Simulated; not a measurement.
Input:

End structure of the (100) surface of rock-salt TaC, Zr on all Ta sites of the top plane (bottom of the slab: a bare face, its two planes held):

```yaml
crystal:
  lattice:
    - [3.16473, 0.00000, 0.00000]
    - [0.00000, 3.16473, 0.00000]
    - [0.00000, 0.00000, 27.50000]
  atoms:
    - { symbol: C, position: [0.00000, 0.00000, 0.29602] }
    - { symbol: Ta, position: [0.50000, 0.50000, 0.29602] }
    - { symbol: C, position: [0.50000, 0.50000, 0.37739] }
    - { symbol: Ta, position: [0.00000, 0.00000, 0.37739] }
    - { symbol: C, position: [0.00000, 0.00000, 0.45877] }
    - { symbol: Ta, position: [0.50000, 0.50000, 0.45856] }
    - { symbol: C, position: [0.50000, 0.50000, 0.53958] }
    - { symbol: Ta, position: [0.00000, 0.00000, 0.54093] }
    - { symbol: C, position: [0.00000, 0.00000, 0.62184] }
    - { symbol: Ta, position: [0.50000, 0.50000, 0.62104] }
    - { symbol: C, position: [0.50000, 0.50000, 0.70497] }
    - { symbol: Zr, position: [0.00000, 0.00000, 0.70267] }
```

Set-up: 12 atoms, 11.2 Å thick at the start; mesh 12x12x1; 0.1 eV smearing; dipole correction on; single point; on the structure that PBE left under its start's symmetry; no spin, no spin-orbit, no U. In PBE it lies 0.05 eV a 1x1 cell over the lowest computed structure of the same composition (Zr on all Ta sites of the second plane).

**Question.** Give the work function of the top face at the level r2SCAN, at the PBE geometry.

**Answer.** 3.12 eV
